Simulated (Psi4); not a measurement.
Psi4 1.11, B3LYP/def2-svp: W(NH)(NMe)(F)(Cl) (C[N]=[W](=[NH])([F])[Cl]), 10 atoms. The geometry is a generated start, not checked to be a minimum at this level.

```
Quantity                                             Result
--------------------------  -------------------------------
task                                                 energy
method                                                b3lyp
basis                                              def2-svp
memory                                                 3 GB
maxiter                                                 100
keys of the molecule block                      symmetry c1
scf_type                                       df (default)
guess                        auto, which took SAD (default)
scf_initial_accelerator                     adiis (default)
e_convergence                               1e-06 (default)
d_convergence                               1e-06 (default)
dft_radial_points                              75 (default)
dft_spherical_points                          302 (default)
effective core potentials   those of the basis set, past Kr
basis functions                                         126
grid points                                          216431
```

```xyz
10

W     -0.1431    -0.0581     1.3297
N      1.1190    -1.2946     1.5344
H      1.8515    -1.9982     1.4315
N     -0.3722     0.3582    -0.3887
C     -0.2948     0.4440    -1.7995
H     -1.1787     0.9404    -2.2146
H      0.5899     1.0215    -2.0925
H     -0.2173    -0.5576    -2.2415
F     -1.8149    -0.6431     2.0517
Cl     0.4605     1.7875     2.3896
```

Charge 0 and multiplicity 1 are set for this test and not shown to be the ground state.

One run each on 2 threads. Values of diis_max_vecs tried: 3, 6, 10 (default), 20.

### Question
How does the count of SCF iterations change with diis_max_vecs, and where is it least?

### Answer
Fewest SCF iterations, within one of each other: 6 with 12, 10 (default) with 12, 20 with 12. The count rises to 95 at 3. All converge to one solution.

```csv
diis_max_vecs,SCF iterations,end
3,95,same solution
6,12,same solution
10 (default),12,same solution
20,12,same solution
```
